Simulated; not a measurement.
**Fe3Pt under a change: pressure −2 GPa**

Start from Fe$_{3}$Pt in the Cu3Au type structure (space group Pm-3m, No. 221; a = 3.671 Å; ferromagnetic).

Perturbation: a negative pressure, −2 GPa.

Method: PBEsol, PAW, cutoff 420 eV, without spin-orbit coupling. k-mesh 13×13×13 (Γ-centred); smearing 0.05 eV (Fermi–Dirac).

The volume per atom rises by 0.129 Å³ (12.37 Å³ → 12.49 Å³) and the density shrinks by 0.125 g/cm³ to 12.05 g/cm³. The lattice parameter a grows by 0.024 bohr to 6.961 bohr and the shortest interatomic distance grows by 0.017 bohr, from 4.905 bohr to 4.922 bohr. The enthalpy H = E + PV relative to the base's energy comes out as -0.16 eV/atom and the band gap remains zero. The magnetic state stays ferromagnetic and the largest site moment is nearly the same (2.58 μB against 2.61 μB).

The magnetic state is the one reached from the starting moments; the real material's order can differ, and small cells can't hold many antiferromagnetic ones. Load acts through the strain it causes; cell and atoms are relaxed under it. Whether these cells are dynamically stable was not tested.
